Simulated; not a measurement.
A structure of (PbZrO3)4/(KTaO3)4 cubic perovskite (001) superlattice on PbZrO3 (PbZrO3 held in this type, which need not be the stable form; untilted, as the cell's symmetry holds it, where a distortion can lie lower) off equilibrium:

```yaml
crystal:
  lattice:
    - [4.18638, 0.00000, 0.00000]
    - [0.00000, 4.18638, 0.00000]
    - [0.00000, 0.00000, 32.33876]
  atoms:
    - { symbol: Pb, position: [0.00000, 0.00000, 0.00000] }
    - { symbol: O, position: [0.50000, 0.50000, 0.00000] }
    - { symbol: Zr, position: [0.50000, 0.50000, 0.06473] }
    - { symbol: O, position: [0.50000, 0.00000, 0.06473] }
    - { symbol: O, position: [0.00000, 0.50000, 0.06473] }
    - { symbol: Pb, position: [0.00000, 0.00000, 0.12945] }
    - { symbol: O, position: [0.50000, 0.50000, 0.12945] }
    - { symbol: Zr, position: [0.50000, 0.50000, 0.19418] }
    - { symbol: O, position: [0.50000, 0.00000, 0.19418] }
    - { symbol: O, position: [0.00000, 0.50000, 0.19418] }
    - { symbol: Pb, position: [0.00000, 0.00000, 0.25891] }
    - { symbol: O, position: [0.50000, 0.50000, 0.25891] }
    - { symbol: Zr, position: [0.50000, 0.50000, 0.32363] }
    - { symbol: O, position: [0.50000, 0.00000, 0.32363] }
    - { symbol: O, position: [0.00000, 0.50000, 0.32363] }
    - { symbol: Pb, position: [0.00000, 0.00000, 0.38836] }
    - { symbol: O, position: [0.50000, 0.50000, 0.38836] }
    - { symbol: Zr, position: [0.50000, 0.50000, 0.45309] }
    - { symbol: O, position: [0.50000, 0.00000, 0.45309] }
    - { symbol: O, position: [0.00000, 0.50000, 0.45309] }
    - { symbol: K, position: [0.00000, 0.00000, 0.51559] }
    - { symbol: O, position: [0.50000, 0.50000, 0.51559] }
    - { symbol: Ta, position: [0.50000, 0.50000, 0.57586] }
    - { symbol: O, position: [0.50000, 0.00000, 0.57586] }
    - { symbol: O, position: [0.00000, 0.50000, 0.57586] }
    - { symbol: K, position: [0.00000, 0.00000, 0.63613] }
    - { symbol: O, position: [0.50000, 0.50000, 0.63613] }
    - { symbol: Ta, position: [0.50000, 0.50000, 0.69641] }
    - { symbol: O, position: [0.50000, 0.00000, 0.69641] }
    - { symbol: O, position: [0.00000, 0.50000, 0.69641] }
    - { symbol: K, position: [0.00000, 0.00000, 0.75668] }
    - { symbol: O, position: [0.50000, 0.50000, 0.75668] }
    - { symbol: Ta, position: [0.50000, 0.50000, 0.81695] }
    - { symbol: O, position: [0.50000, 0.00000, 0.81695] }
    - { symbol: O, position: [0.00000, 0.50000, 0.81695] }
    - { symbol: K, position: [0.00000, 0.00000, 0.87723] }
    - { symbol: O, position: [0.50000, 0.50000, 0.87723] }
    - { symbol: Ta, position: [0.50000, 0.50000, 0.93750] }
    - { symbol: O, position: [0.50000, 0.00000, 0.93750] }
    - { symbol: O, position: [0.00000, 0.50000, 0.93750] }
```

All values below come from PBE (plane waves to 420 eV, PAW). No spin–orbit coupling; the runs are not spin-polarised. Its k-point mesh 9×9×1, Fermi–Dirac width 0.05 eV.

### Question
What forces act on the atoms (eV/Å, in the order given), and what is the pressure?

### Answer
```tsv
atom	Fx	Fy	Fz
Pb1	0.000	0.000	0.448
O2	0.000	0.000	-1.456
Zr3	0.000	0.000	1.623
O4	0.000	0.000	-0.536
O5	0.000	0.000	-0.536
Pb6	0.000	0.000	0.823
O7	0.000	0.000	-1.135
Zr8	0.000	0.000	1.295
O9	0.000	0.000	-0.529
O10	0.000	0.000	-0.529
Pb11	0.000	0.000	0.838
O12	0.000	0.000	-1.065
Zr13	0.000	0.000	1.282
O14	0.000	0.000	-0.531
O15	0.000	0.000	-0.531
Pb16	0.000	0.000	0.846
O17	0.000	0.000	-1.093
Zr18	0.000	0.000	-0.077
O19	0.000	0.000	-0.721
O20	0.000	0.000	-0.721
K21	0.000	0.000	-0.140
O22	0.000	0.000	1.845
Ta23	0.000	0.000	-2.638
O24	0.000	0.000	0.404
O25	0.000	0.000	0.404
K26	0.000	0.000	-0.262
O27	0.000	0.000	1.783
Ta28	0.000	0.000	-2.179
O29	0.000	0.000	0.382
O30	0.000	0.000	0.382
K31	0.000	0.000	-0.279
O32	0.000	0.000	1.696
Ta33	0.000	0.000	-2.208
O34	0.000	0.000	0.393
O35	0.000	0.000	0.393
K36	0.000	0.000	-0.323
O37	0.000	0.000	1.737
Ta38	0.000	0.000	-0.336
O39	0.000	0.000	0.625
O40	0.000	0.000	0.625
```

Pressure: -2.74 GPa.
